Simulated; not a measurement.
## Hypothetical non-diamond Ge (Fd-3m, No. 227, 4 atoms in the cell; start COD 1563565): lattice parameter a by level of theory

The atoms form a network of corner-sharing tetrahedra. This is a hypothetical structure, not the diamond structure of ordinary germanium, though both have the same space group. No measured value is used here.

| level (code) | value (Å) |
|---|---|
| LDA | 7.421 |
| PBE | … |
| PBEsol | 7.490 |
| PBE-D3(BJ) | 7.526 |
| r²SCAN | 7.491 |
| r²SCAN+rVV10 | … |

Question: What belongs in the gaps?

Answer: 
- PBE, value (Å): 7.617
- r²SCAN+rVV10, value (Å): 7.461

LDA, PBE, PBEsol, PBE-D3(BJ), r²SCAN, r²SCAN+rVV10: the relaxation could not lower the start's symmetry, so the cell can be a saddle point above a distorted one. Cutoffs differ between the levels. The program's density-functional and Hartree–Fock values are scalar-relativistic unless marked +SOC, with PAW data made under PBE.
